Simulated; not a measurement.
Starting geometry of a relaxation of a model of amorphous Si30N41Al, as a machine-learned potential (CHGNet) left it. It is a model cell: composition and starting density were chosen by hand, and all elements were melted together.

```
AlN41Si30
1.0
    9.31844     0.00000     0.00000
    0.00000     9.31844     0.00000
    0.00000     0.00000     9.31844
Si N Al
30 41 1
Cartesian
  5.47730   2.01892   7.74686
  3.07144   0.21198   7.29819
  3.63867   4.27085   7.43581
  2.00389   7.95775   3.64169
  1.51825   5.61391   5.60762
  5.75147   6.34609   9.17317
  3.68590   5.43158   4.47264
  8.89819   8.13621   5.58564
  4.28160   2.48917   3.33116
  0.74467   7.62016   7.67011
  1.87945   1.34767   4.35561
  9.30613   2.15548   1.68954
  4.47493   1.67510   0.57122
  8.00071   6.71699   1.80003
  4.47853   9.16763   4.68247
  2.43355   3.57173   2.36576
  3.51051   6.36529   1.69788
  1.76072   7.54647   0.62331
  6.92392   1.59371   0.94570
  5.79919   4.83307   6.70556
  6.68849   2.25791   3.76079
  9.04985   8.91118   2.56314
  7.91089   6.04881   8.29439
  1.32158   2.80316   6.85140
  8.41089   3.72440   6.19525
  6.22052   8.54726   6.91702
  8.37133   1.02340   7.86641
  6.43281   7.03980   4.32941
  6.58600   4.60348   3.92515
  5.69415   8.37798   2.06687
  3.99867   1.21438   8.32048
  4.85279   5.38582   8.06689
  2.86777   9.31235   4.20375
  5.89095   2.62410   0.01234
  2.13085   8.39156   8.34081
  7.40938   3.37453   4.86105
  3.48433   5.00080   2.75169
  6.69912   0.85600   7.34058
  7.16250   8.00085   5.50587
  0.68874   4.11061   5.74215
  2.66848   7.86237   2.05456
  0.75475   1.09350   2.81126
  0.55005   6.86518   6.17890
  5.50662   5.60253   5.02653
  9.03229   8.92600   7.15800
  2.04607   1.33605   6.21895
  4.49835   8.75546   6.38285
  2.34960   6.50589   4.37643
  2.22813   3.58400   8.10530
  7.47553   4.91685   7.04071
  6.68518   7.37554   8.10973
  0.24766   6.13892   8.50327
  3.09790   5.06448   6.04082
  2.67663   2.86502   3.97691
  5.14186   7.93516   3.66681
  8.97317   2.46945   7.21544
  0.92432   3.61240   1.48244
  4.98307   3.29218   6.70307
  5.27603   1.31034   4.19443
  5.55006   0.53094   1.29125
  8.51025   1.24362   0.29003
  0.29977   8.29233   4.05649
  7.45337   5.96032   3.36464
  5.02693   7.01576   1.20882
  7.27858   5.70625   0.56210
  2.49907   5.98742   0.42197
  7.69285   2.07894   2.40234
  5.62201   3.52801   3.12564
  0.17241   7.66507   1.37918
  3.51100   2.33352   1.75409
  7.40226   8.31484   2.28259
  1.29941   4.73617   9.26687
```

Method: PBE, scalar-relativistic without spin-orbit coupling (plane waves to 420 eV, PAW). Sampling: the zone centre alone; Fermi-Dirac width 0.02 eV; no spin polarisation. The cell may change its shape at fixed volume.

Cut-offs for bonds: Si-Si 2.60 Å, Si-N 2.20 Å, Si-Al 2.55 Å, N-N 1.70 Å, N-Al 2.30 Å, Al-Al 2.66 Å. Two cations that share two anions don't count as bonded, nor two that share one unless they lie closer than Si-Si 2.38 Å, Si-Al 2.48 Å, Al-Al 2.59 Å.

**Question.** What does the relaxation do?

**Answer.** The energy falls by 16 meV/atom in 11 steps, and the largest force component goes from 0.87 to 0.017 eV/Å. The run converged. Stress components of up to 5.9 GPa stay. Mean coordination at one set of cut-offs (metal atoms count anions alone where O, N, F or Cl are present): Si 4.00 to 4.07, N 3.02 to 3.07, Al 4.00 to 4.00.

**Question.** How do the atoms move (Å, apart from the cell's own change and a common shift)?

**Answer.** 
```json
[
 {"atom": "Si28", "dx": "0.13", "dy": "0.17", "dz": "-0.21"},
 {"atom": "N71", "dx": "-0.12", "dy": "-0.05", "dz": "0.25"},
 {"atom": "Si18", "dx": "-0.19", "dy": "-0.20", "dz": "0.00"},
 {"atom": "N52", "dx": "0.06", "dy": "0.12", "dz": "0.16"},
 {"atom": "Si7", "dx": "0.09", "dy": "0.17", "dz": "0.04"},
 {"atom": "N55", "dx": "-0.13", "dy": "-0.11", "dz": "-0.02"},
 {"atom": "N39", "dx": "0.01", "dy": "0.14", "dz": "-0.08"},
 {"atom": "N69", "dx": "-0.14", "dy": "0.01", "dz": "0.06"},
 {"atom": "N41", "dx": "-0.12", "dy": "-0.04", "dz": "-0.04"},
 {"atom": "Al72", "dx": "0.04", "dy": "-0.11", "dz": "-0.03"},
 {"atom": "Si29", "dx": "-0.05", "dy": "0.03", "dz": "0.10"},
 {"atom": "N64", "dx": "-0.05", "dy": "0.07", "dz": "-0.08"},
 {"atom": "N48", "dx": "0.03", "dy": "0.07", "dz": "0.08"},
 {"atom": "Si30", "dx": "-0.11", "dy": "0.03", "dz": "0.00"},
 {"atom": "Si14", "dx": "-0.10", "dy": "-0.02", "dz": "0.01"},
 {"atom": "N43", "dx": "-0.07", "dy": "-0.08", "dz": "0.00"},
 {"atom": "N37", "dx": "0.02", "dy": "0.06", "dz": "0.08"},
 {"atom": "N42", "dx": "-0.06", "dy": "0.00", "dz": "0.08"},
 {"atom": "N51", "dx": "-0.01", "dy": "-0.03", "dz": "-0.10"},
 {"atom": "N59", "dx": "0.03", "dy": "-0.06", "dz": "-0.06"},
 {"atom": "N65", "dx": "-0.07", "dy": "0.05", "dz": "-0.03"},
 {"atom": "N70", "dx": "0.03", "dy": "0.06", "dz": "-0.06"},
 {"atom": "Si9", "dx": "0.01", "dy": "-0.08", "dz": "-0.03"},
 {"atom": "N50", "dx": "0.08", "dy": "0.00", "dz": "0.04"},
 {"atom": "N66", "dx": "0.02", "dy": "-0.08", "dz": "0.01"},
 {"atom": "N54", "dx": "0.05", "dy": "-0.04", "dz": "-0.05"},
 {"atom": "N34", "dx": "0.07", "dy": "0.03", "dz": "-0.04"},
 {"atom": "N44", "dx": "0.06", "dy": "0.03", "dz": "0.04"},
 {"atom": "Si22", "dx": "-0.04", "dy": "0.00", "dz": "0.07"},
 {"atom": "Si16", "dx": "0.06", "dy": "0.04", "dz": "-0.01"},
 {"atom": "Si20", "dx": "0.07", "dy": "0.03", "dz": "0.01"},
 {"atom": "N40", "dx": "0.03", "dy": "-0.04", "dz": "-0.05"},
 {"atom": "Si3", "dx": "0.02", "dy": "-0.06", "dz": "-0.04"},
 {"atom": "Si10", "dx": "0.04", "dy": "0.00", "dz": "-0.06"},
 {"atom": "N67", "dx": "0.00", "dy": "0.07", "dz": "0.02"},
 {"atom": "Si12", "dx": "0.00", "dy": "0.01", "dz": "0.07"},
 {"atom": "Si24", "dx": "0.02", "dy": "-0.03", "dz": "-0.06"},
 {"atom": "N60", "dx": "-0.02", "dy": "0.06", "dz": "0.03"},
 {"atom": "N53", "dx": "0.02", "dy": "-0.05", "dz": "-0.04"},
 {"atom": "Si23", "dx": "0.02", "dy": "0.06", "dz": "0.02"},
 {"atom": "N36", "dx": "-0.03", "dy": "0.02", "dz": "0.05"},
 {"atom": "Si6", "dx": "-0.04", "dy": "0.03", "dz": "-0.03"},
 {"atom": "Si26", "dx": "-0.01", "dy": "0.01", "dz": "-0.06"},
 {"atom": "Si15", "dx": "-0.01", "dy": "-0.06", "dz": "-0.02"},
 {"atom": "Si1", "dx": "0.05", "dy": "0.01", "dz": "-0.02"},
 {"atom": "N49", "dx": "0.00", "dy": "-0.05", "dz": "-0.02"},
 {"atom": "Si27", "dx": "0.02", "dy": "-0.04", "dz": "0.04"},
 {"atom": "N62", "dx": "0.00", "dy": "-0.05", "dz": "0.02"},
 {"atom": "N33", "dx": "0.02", "dy": "0.01", "dz": "-0.05"},
 {"atom": "N35", "dx": "0.03", "dy": "-0.05", "dz": "0.00"},
 {"atom": "Si17", "dx": "-0.03", "dy": "0.04", "dz": "0.03"},
 {"atom": "Si13", "dx": "0.01", "dy": "0.04", "dz": "-0.03"},
 {"atom": "Si19", "dx": "0.00", "dy": "0.05", "dz": "0.00"},
 {"atom": "N61", "dx": "0.00", "dy": "-0.01", "dz": "0.05"},
 {"atom": "N31", "dx": "0.04", "dy": "0.01", "dz": "-0.02"},
 {"atom": "Si2", "dx": "0.03", "dy": "-0.03", "dz": "0.02"},
 {"atom": "Si4", "dx": "-0.03", "dy": "-0.01", "dz": "-0.04"},
 {"atom": "N46", "dx": "0.01", "dy": "-0.01", "dz": "-0.04"},
 {"atom": "N57", "dx": "0.04", "dy": "0.01", "dz": "0.02"},
 {"atom": "N63", "dx": "-0.03", "dy": "-0.02", "dz": "-0.03"},
 {"atom": "Si11", "dx": "0.04", "dy": "-0.02", "dz": "0.00"},
 {"atom": "N38", "dx": "0.02", "dy": "-0.01", "dz": "0.04"},
 {"atom": "N45", "dx": "0.03", "dy": "-0.02", "dz": "0.01"},
 {"atom": "N56", "dx": "0.03", "dy": "-0.02", "dz": "0.01"},
 {"atom": "Si25", "dx": "0.02", "dy": "0.00", "dz": "0.03"},
 {"atom": "Si5", "dx": "0.03", "dy": "-0.01", "dz": "0.01"},
 {"atom": "Si21", "dx": "0.00", "dy": "0.03", "dz": "0.00"},
 {"atom": "Si8", "dx": "-0.01", "dy": "-0.03", "dz": "0.01"},
 {"atom": "N32", "dx": "0.00", "dy": "-0.03", "dz": "-0.01"},
 {"atom": "N58", "dx": "0.02", "dy": "-0.01", "dz": "-0.01"},
 {"atom": "N47", "dx": "0.00", "dy": "0.00", "dz": "-0.02"},
 {"atom": "N68", "dx": "0.01", "dy": "-0.02", "dz": "0.00"}
]
```
